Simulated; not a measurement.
Amorphous Al$_{32}$O$_{48}$, 80 atoms at 2.90 g/cm³, one PBE-relaxed geometry, zone centre. Methods: PBE, scalar-relativistic without spin-orbit coupling; HSE06, scalar-relativistic without spin-orbit coupling. Plane waves to 420 eV (r2SCAN 500 eV); exact exchange is cut at the cell's faces. At PBE the levels at the filled edge of the gap are localised (band-tail or defect states), and the nearest spread-out levels lie 4.0 eV apart at the zone centre. All rungs ran without spin polarisation.

Preparation: random packing, a CHGNet melt and quench, and a DFT relaxation. O atoms were pushed apart under 1.9 Å during the dynamics, to hinder bonds among them. It is a model cell: composition and starting density were chosen by hand, and all elements were melted together. No dispersion term was used. Its density started from a set value of 2.86 and ended at 2.90 g/cm³. Cooling (nominally 1100 K/ps over its main leg) ran many orders faster than in experiment, which tends to leave more defects and strain. Values belong to this one cell and scatter from quench to quench. The volume was free in the relaxation, at fixed shape. Stress components on the final sampling reach 2.2 GPa.

The relaxation ran on the zone centre alone. At PBE the level gap is 3.46 eV on a 2×2×2 Γ-centred mesh, and the spacing at the zone centre alone 3.50 eV.

Question: What zone-centre spacing does HSE06 give, roughly?

Answer: 5.17 eV (+1.68 eV against PBE).

The highest filled and the lowest empty state spread over these numbers of atoms (participation numbers): PBE: 3.3 and 57.1; HSE06: 3.1 and 56.0.
